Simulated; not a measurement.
End structure of O2 on the 1x1 (101) surface of anatase TiO2 (cut with top plane O), one in a 2x1 cell, started at the site 'over Ti at depth 0.9 Å':

Host crystal: anatase TiO2, with a band gap (PBE, scalar-relativistic without spin-orbit coupling).

```
CELL_PARAMETERS angstrom
      7.59752     0.00000     0.00000
      1.89938     5.20899     0.00000
      0.00000     0.00000    28.50000
ATOMIC_POSITIONS crystal
  O  0.14089 0.43645 0.33526
  O  0.64089 0.43645 0.33526
  Ti 0.06428 0.74287 0.36727
  Ti 0.56428 0.74287 0.36727
  O  0.28898 0.84409 0.35911
  O  0.78898 0.84409 0.35911
  O  0.46828 0.12690 0.38395
  O  0.96828 0.12690 0.38395
  Ti 0.19890 0.20438 0.38398
  Ti 0.69890 0.20438 0.38398
  O  0.11103 0.55589 0.41952
  O  0.61103 0.55589 0.41952
  O  0.21927 0.12291 0.45736
  O  0.71927 0.12291 0.45736
  Ti 0.13577 0.45722 0.48947
  Ti 0.63549 0.45766 0.48952
  O  0.36565 0.53723 0.49075
  O  0.86563 0.53758 0.49064
  O  0.04281 0.82909 0.50784
  O  0.54262 0.82908 0.50789
  Ti 0.27316 0.90696 0.50961
  Ti 0.77340 0.90677 0.50938
  O  0.18838 0.24540 0.54214
  O  0.68880 0.24584 0.54213
  O  0.29707 0.81097 0.57892
  O  0.79716 0.81176 0.57852
  Ti 0.20933 0.16314 0.61410
  Ti 0.70903 0.16351 0.61399
  O  0.44007 0.23981 0.61431
  O  0.94023 0.23891 0.61456
  O  0.11849 0.52410 0.63836
  O  0.61953 0.52362 0.63838
  Ti 0.34378 0.62385 0.63127
  Ti 0.84402 0.62397 0.63056
  O  0.26799 0.93083 0.66300
  O  0.76705 0.92908 0.66277
  O  0.39545 0.41352 0.72327
  O  0.51854 0.42841 0.74919
```

Slab: 38 atoms, 9.4 Å thick at the start under the adsorbate (thin: gaps and levels are the slab's own); k 3x4x1, smearing 0.01 eV, dipole-corrected; 14 atoms held, the rest relaxed; no symmetry held; spin-polarised from one start with parallel moments (other orders not tried), ending with about 2.0 μB a cell; orders that need a larger cell were not tried, no spin-orbit, no U. At the end no host atom lies within bonding distance. In D3-corrected PBE it is, or lies within 0.03 eV of, the lowest of the starts that converged.

A negative adsorption energy means that the adsorbate is more stable on the surface than in its reference.

**Question.** What adsorption energy against O2(g) does PBE with D3(BJ) dispersion give?

**Answer.** -3.9 kcal/mol

**Question.** Estimate the highest filled level below the top vacuum level that PBE with D3(BJ) dispersion returns for this input.

**Answer.** 7.16 eV

**Question.** What is the computed change of the step from the bottom to the top vacuum level, against the clean slab (PBE with D3(BJ) dispersion)?

**Answer.** -0.32 eV

**Question.** Predict the gap of the slab on its k-mesh from PBE with D3(BJ) dispersion.

**Answer.** 2.07 eV
